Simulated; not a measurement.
```xyz
2
Lattice="4.3999 0.0000 0.0000 2.2000 3.8105 0.0000 2.2000 -1.2702 3.5648" Properties=species:S:1:pos:R:3 pbc="T T T"
Cd     0.0000     0.0000    -0.0056
Se     4.3999     0.0000     2.6792
```

No spin polarisation.

Method: PBE (plane waves to 420 eV, PAW, scalar-relativistic without spin-orbit coupling). Settings: 9×9×9 k-points, 0.05 eV Fermi–Dirac smearing.

### Question
Predict the band gap and in-plane stress.

### Answer
The band gap is 0.46 eV and the mean in-plane stress (compression positive) is -0.3 GPa.

The cells carry an imposed strain or load. Stability against distortions was not tested. The cell was made from CdSe in the zinc blende structure (space group F-43m, No. 216) by this change: biaxial strain +0.42 %, plane normal [111], relaxed out of plane.

The program is a quantum-chemistry and plane-wave code.
